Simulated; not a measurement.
**La3Tl, response to strain**

Take La₃Tl in the Cu3Au type structure (space group Pm-3m, No. 221; a = 4.9731 Å; relaxed with 0.1 eV smearing) as the base. Axes: x, y, z lie along the cube axes.

Strains are applied to the cell and any free atomic positions relax; under biaxial strain the out-of-plane vector relaxes too.

Calculations: PBEsol (plane waves to 420 eV, PAW, spin-orbit coupling left out).

Notes on the quantities. energy relative to the base: free energy F; pressure: mean of the normal stresses, compression positive.

```json
[
 {"change": "base", "energy relative to the base": "0 meV/atom", "pressure": "0.0 GPa", "shortest interatomic distance": "3.517 Å"},
 {"change": "biaxial strain −1.09 %, plane normal [001], relaxed out of plane", "energy relative to the base": "+1.5 meV/atom", "pressure": "0.5 GPa", "shortest interatomic distance": "3.478 Å"},
 {"change": "biaxial strain +0.52 %, plane normal [001], relaxed out of plane", "energy relative to the base": "+0.3 meV/atom", "pressure": "-0.2 GPa", "shortest interatomic distance": "3.516 Å"},
 {"change": "uniaxial strain ε_zz = −1.81 %", "energy relative to the base": "+2.1 meV/atom", "pressure": "0.8 GPa", "shortest interatomic distance": "3.485 Å"},
 {"change": "uniaxial strain ε_zz = +5.80 %", "energy relative to the base": "+19 meV/atom", "pressure": "-2.2 GPa", "shortest interatomic distance": "3.517 Å"}
]
```

No phonon test of stability was made.

The program is a quantum-chemistry and plane-wave code.
